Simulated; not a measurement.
# zincblende GaP (F-43m) under hydrostatic pressure

Cell and atoms are relaxed with PBEsol to each stress (compression positive); bands and masses by PBE with spin-orbit coupling, rigid bands (plane waves, PAW).

```yaml
crystal:
  lattice:
    - [0.00000, 2.71923, 2.71923]
    - [2.71923, 0.00000, 2.71923]
    - [2.71923, 2.71923, 0.00000]
  atoms:
    - { symbol: Ga, position: [0.00000, 0.00000, 0.00000] }
    - { symbol: P, position: [0.25000, 0.25000, 0.25000] }
```

```csv
stress (GPa),ln(V/V₀) (%),gap (eV),mean mₑ*
-4.20,5.61,1.398,0.124
-2.80,3.56,1.561,0.22
-1.40,1.71,1.584,0.32
0,0,1.555,0.35
1.40,-1.58,1.527,0.35
2.80,-3.07,1.497,0.35
5.60,-5.79,1.442,0.35
8.40,-8.24,1.389,0.35
```

 Masses are conductivity masses at 300 K in electron masses, harmonic means over x, y and z.

Task: Estimate the bulk modulus from the two loads next to zero.

Result: B ≈ −Δp/Δln V = 2.80 GPa/3.29 % = 85 GPa (PBEsol), a mean over this interval.

Task: How fast does the gap move on either side of zero load?

Result: Under tension, as a mean up to the largest load, (1.398 − 1.555) eV over -4.20 GPa = 37 meV/GPa, or about -2.8 eV per unit ln V; under compression, (1.497 − 1.555) eV over 2.80 GPa = -21 meV/GPa, or about 1.9 eV per unit ln V. The mean under tension isn't the slope at zero load, since it spans a maximum: the gap first rises from 1.555 to 1.584 eV at -1.40 GPa, continuing the trend seen under compression, and only then falls. The turning point lies between -2.80 and 0 GPa. Between -4.20 and -2.80 GPa the mean electron mass goes from 0.124 to 0.22, the mark of other valleys taking the electrons.

Masses are those of dilute carriers in rigid bands with one relaxation time, without polarons. Third decimals of gaps are kept for the arithmetic. Every relaxation keeps the zincblende phase (space group F-43m under this load), so a transition, a distortion that breaks the symmetry or fracture can't show.
